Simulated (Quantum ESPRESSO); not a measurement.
Input and output of a self-consistent single point for the (001) slab of ZrS2 (cut from a parent of space group no. 164; 3 atoms in the cell) (Quantum ESPRESSO).

Level of theory: PBE, PseudoDojo standard norm-conserving (PBE) pseudopotentials (plane waves; Quantum ESPRESSO).

```
CELL_PARAMETERS angstrom
      3.67098     0.00000     0.00000
     -1.83549     3.17916     0.00000
      0.00000     0.00000    16.91869
ATOMIC_POSITIONS crystal
  Zr 0.00000 0.00000 0.50000
  S  0.33333 0.66667 0.58626
  S  0.66667 0.33333 0.41374
```

Reference input (self-consistent single point, DFT, PBE, plane waves, PseudoDojo standard norm-conserving (PBE) pseudopotentials): ecutwfc = 70 Ry; occupations = smearing; smearing = fermi-dirac; degauss = 0.00147 Ry; mixing_mode = local-TF; potentials = {Zr: Zr.upf, S: S.upf}; K_POINTS = automatic 4 4 1 0 0 0; conv_thr = 1e-09 Ry; mixing_beta = 0.3. This run's input differs from it in these lines:

```diff
@@ -32,3 +32,3 @@
 K_POINTS automatic
-4 4 1  0 0 0
+19 19 1  0 0 0
```

The program printed (abridged):

```
     Self-consistent Calculation

     iteration #  1     ecut=    70.00 Ry     beta= 0.30

     Threshold (ethr) on eigenvalues was too large:
     Diagonalizing with lowered threshold

     total energy              =    -145.62452445 Ry
     estimated scf accuracy    <       0.21127686 Ry

     iteration #  2     ecut=    70.00 Ry     beta= 0.30

     total energy              =    -145.58087549 Ry
     estimated scf accuracy    <       0.11501943 Ry

     iteration #  3     ecut=    70.00 Ry     beta= 0.30

     total energy              =    -145.59962647 Ry
     estimated scf accuracy    <       0.01229634 Ry

   [... 19 blocks of this kind left out ...]

     iteration # 23     ecut=    70.00 Ry     beta= 0.30

     negative rho (up, down):  5.659E-06 0.000E+00

     total energy              =    -145.59977178 Ry
     estimated scf accuracy    <          5.2E-09 Ry

     iteration # 24     ecut=    70.00 Ry     beta= 0.30
     End of self-consistent calculation

     the Fermi energy is    -1.2003 ev

!    total energy              =    -145.59977178 Ry
     estimated scf accuracy    <          1.9E-10 Ry
     smearing contrib. (-TS)   =      -0.00000000 Ry
     internal energy E=F+TS    =    -145.59977178 Ry

     convergence has been achieved in  24 iterations

     Forces acting on atoms (cartesian axes, Ry/au):

     atom    1 type  1   force =    -0.00000000    0.00000000    0.00000000
     atom    2 type  2   force =    -0.00000000   -0.00000000   -0.00161689
     atom    3 type  2   force =     0.00000000    0.00000000    0.00161689

     Total force =     0.002287     Total SCF correction =     0.000040

          total   stress  (Ry/bohr**3)                   (kbar)     P=        0.68
   0.00001030   0.00000000   0.00000000            1.52        0.00        0.00
   0.00000000   0.00001030   0.00000000            0.00        1.52        0.00
   0.00000000   0.00000000  -0.00000674            0.00        0.00       -0.99

   JOB DONE.
```

The run converged in 24 iterations. Against the reference run the free energy goes down by 23.7 meV/atom, the largest force goes from 0.063 to 0.042 eV/Å and the gap on the mesh goes from 1.104 to 1.144 eV.

The starting cell has typed, rounded lattice constants, without a prior relaxation at this level. The slab is cut from that crystal, and its faces are unrelaxed. Its lattice was rescaled by up to half a per cent. The slab is a single S–Zr–S layer, so the cut breaks no covalent bonds and the gap is that of a monolayer, not of the bulk crystal. Spin polarisation is off, which suits this closed-shell layer.

Cost on one core of a shared machine: roughly 7 min.
